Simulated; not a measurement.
Strongest site found for F on several surfaces, against ½ F2(g).

Host crystals: beta Ga2O3, with a band gap; 3C silicon carbide, with a band gap (PBE, scalar-relativistic without spin-orbit coupling).

Calculation: PBE (plane waves to 420 eV, PAW).

Counted are starts at which the adsorbate stayed whole and on top. Thin slabs; no dispersion, zero-point or thermal terms; negative values mean binding.

```tsv
surface, area an adsorbate	bonded to	E_ads (eV)	shortest bond to the host (Å)
fcc Cu (100), 7 Å²	4 Cu	…	2.13
hcp Zr (0001), 36 Å²	3 Zr	…	2.26
3C silicon carbide (110) (C + Si on top), 14 Å²	Si	-4.32	1.61
beta Ga2O3 (100) (Ga + 2 O on top), 18 Å²	Ga	-0.39	…
```

### Question
Fill in the missing entries.

### Answer

- fcc Cu (100), 7 Å², E_ads (eV): -2.30
- hcp Zr (0001), 36 Å², E_ads (eV): -5.37
- beta Ga2O3 (100) (Ga + 2 O on top), 18 Å², shortest bond to the host (Å): 1.87
